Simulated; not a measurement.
Start of a relaxation of (Ge)7/(ZnSe)7 zinc blende (110) superlattice on Ge (the substrate's cell is 0.3 % off cubic on its mesh, so the two in-plane strains differ):

```yaml
crystal:
  lattice:
    - [4.07765, 0.00000, 0.00000]
    - [0.00000, 5.75065, 0.00000]
    - [0.00000, 0.00000, 28.45928]
  atoms:
    - { symbol: Ge, position: [0.00000, 0.00000, 0.00000] }
    - { symbol: Ge, position: [0.50000, 0.25000, 0.00000] }
    - { symbol: Ge, position: [0.50000, 0.50000, 0.07164] }
    - { symbol: Ge, position: [0.00000, 0.75000, 0.07164] }
    - { symbol: Ge, position: [0.00000, 0.00000, 0.14328] }
    - { symbol: Ge, position: [0.50000, 0.25000, 0.14328] }
    - { symbol: Ge, position: [0.50000, 0.50000, 0.21492] }
    - { symbol: Ge, position: [0.00000, 0.75000, 0.21492] }
    - { symbol: Ge, position: [0.00000, 0.00000, 0.28656] }
    - { symbol: Ge, position: [0.50000, 0.25000, 0.28656] }
    - { symbol: Ge, position: [0.50000, 0.50000, 0.35820] }
    - { symbol: Ge, position: [0.00000, 0.75000, 0.35820] }
    - { symbol: Ge, position: [0.00000, 0.00000, 0.42984] }
    - { symbol: Ge, position: [0.50000, 0.25000, 0.42984] }
    - { symbol: Zn, position: [0.50000, 0.50000, 0.50127] }
    - { symbol: Se, position: [0.00000, 0.75000, 0.50127] }
    - { symbol: Zn, position: [0.00000, 0.00000, 0.57249] }
    - { symbol: Se, position: [0.50000, 0.25000, 0.57249] }
    - { symbol: Zn, position: [0.50000, 0.50000, 0.64370] }
    - { symbol: Se, position: [0.00000, 0.75000, 0.64370] }
    - { symbol: Zn, position: [0.00000, 0.00000, 0.71492] }
    - { symbol: Se, position: [0.50000, 0.25000, 0.71492] }
    - { symbol: Zn, position: [0.50000, 0.50000, 0.78614] }
    - { symbol: Se, position: [0.00000, 0.75000, 0.78614] }
    - { symbol: Zn, position: [0.00000, 0.00000, 0.85735] }
    - { symbol: Se, position: [0.50000, 0.25000, 0.85735] }
    - { symbol: Zn, position: [0.50000, 0.50000, 0.92857] }
    - { symbol: Se, position: [0.00000, 0.75000, 0.92857] }
```

These are PBE (plane waves to 420 eV, PAW) values and carry that method's errors. No spin–orbit coupling. Its k-point mesh 8×6×1, Fermi–Dirac width 0.01 eV.

Held fixed: cell quantities a, b, angles; free forces relaxed under 0.02 eV/Å.

**Question.** What does it relax into, and how much energy is released?

**Answer.** The energy falls by 0.250 eV, and the end has space group Pmm2, which the start had and the run cannot lower.

```yaml
crystal:
  lattice:
    - [4.07765, 0.00000, 0.00000]
    - [0.00000, 5.75065, 0.00000]
    - [0.00000, 0.00000, 28.51995]
  atoms:
    - { symbol: Ge, position: [0.00000, 0.99668, 0.00387] }
    - { symbol: Ge, position: [0.50000, 0.24373, 0.99782] }
    - { symbol: Ge, position: [0.50000, 0.46976, 0.07198] }
    - { symbol: Ge, position: [0.00000, 0.72029, 0.07178] }
    - { symbol: Ge, position: [0.00000, 0.97407, 0.14314] }
    - { symbol: Ge, position: [0.50000, 0.22469, 0.14361] }
    - { symbol: Ge, position: [0.50000, 0.47343, 0.21492] }
    - { symbol: Ge, position: [0.00000, 0.72428, 0.21492] }
    - { symbol: Ge, position: [0.00000, 0.97407, 0.28670] }
    - { symbol: Ge, position: [0.50000, 0.22469, 0.28623] }
    - { symbol: Ge, position: [0.50000, 0.46976, 0.35786] }
    - { symbol: Ge, position: [0.00000, 0.72029, 0.35806] }
    - { symbol: Ge, position: [0.00000, 0.99668, 0.42597] }
    - { symbol: Ge, position: [0.50000, 0.24373, 0.43202] }
    - { symbol: Zn, position: [0.50000, 0.50563, 0.49933] }
    - { symbol: Se, position: [0.00000, 0.76692, 0.50180] }
    - { symbol: Zn, position: [0.00000, 0.02811, 0.57296] }
    - { symbol: Se, position: [0.50000, 0.27492, 0.57355] }
    - { symbol: Zn, position: [0.50000, 0.52454, 0.64434] }
    - { symbol: Se, position: [0.00000, 0.77350, 0.64365] }
    - { symbol: Zn, position: [0.00000, 0.02386, 0.71492] }
    - { symbol: Se, position: [0.50000, 0.27274, 0.71492] }
    - { symbol: Zn, position: [0.50000, 0.52454, 0.78550] }
    - { symbol: Se, position: [0.00000, 0.77350, 0.78619] }
    - { symbol: Zn, position: [0.00000, 0.02811, 0.85688] }
    - { symbol: Se, position: [0.50000, 0.27492, 0.85629] }
    - { symbol: Zn, position: [0.50000, 0.50563, 0.93051] }
    - { symbol: Se, position: [0.00000, 0.76692, 0.92804] }
```
